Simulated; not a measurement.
# PbO2: response to strain

Start from PbO$_{2}$ in the rutile structure (space group P4_2/mnm, No. 136; a = 5.082 Å, c = 3.444 Å).

Strains are applied to the cell and any free atomic positions relax.

Level of theory: PBE (plane waves to 420 eV, PAW, without spin-orbit coupling).

Notes on the quantities. pressure: mean of the normal stresses, compression positive.

```csv
isotropic strain (%),pressure (GPa)
0,0.0
0.6,-2.0
1.2,-3.9
1.8,-5.5
2.4,?
3,-8.3
```

**Question.** Fit P = P₀ − Bδ + Cδ² with δ = (1 + ε)³ − 1 to the rows shown and predict the withheld row.

**Answer.** Least squares on the printed values gives P₀ = 0.0 GPa, B = 117 GPa (at held cell shape), C = 294 GPa (largest residual 0.0 GPa); this predicts -7.0 GPa, and the run gives -7.0 GPa, in agreement.

Stability against distortions was not tested. All final runs are without spin polarisation.

The program is an electronic-structure code.
